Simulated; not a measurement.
The parent structure is BN in the h-BN type structure (space group P6_3/mmc, No. 194; a = 2.500 Å, c = 6.413 Å; layered, stacked along the Cartesian z axis).

Modification: a hydrostatic pressure of 4.2 GPa.

Levels (PAW, earlier PAW set): PBEsol-D3(BJ) (420 eV, no SOC); r2SCAN (500 eV, scalar-relativistic without spin-orbit coupling).

The geometry is relaxed with PBEsol-D3(BJ).

| Property | Result |
|---|---|
| PBEsol-D3(BJ) lowest conduction level above the VBM at special points | M 3.96 eV; H 4.44 eV; L 4.52 eV; K 5.06 eV |
| PBEsol-D3(BJ) smallest direct gap | 4.27 eV |
| PBEsol-D3(BJ) width of the top valence band | 3.45 eV |
| PBEsol-D3(BJ) gap character | indirect, K–Γ (17 % along) → L–M (83 % along) |

With r2SCAN at the same geometry, the lowest conduction level above the VBM at special points becomes M 4.66 eV; H 5.18 eV; L 5.21 eV; K 5.79 eV (PBEsol-D3(BJ): M 3.96 eV; H 4.44 eV; L 4.52 eV; K 5.06 eV); the smallest direct gap grows by 0.696 eV to 4.96 eV; the width of the top valence band increases by 0.102 eV, from 3.45 eV to 3.56 eV; the gap character is still indirect, K–Γ (17 % along) → L–M (83 % along).

Single points use the geometry relaxed with PBEsol-D3(BJ). Their cutoffs differ, which shifts pressures a little. Load acts through the strain it causes; cell and atoms are relaxed under it. Stability against distortions was not tested.
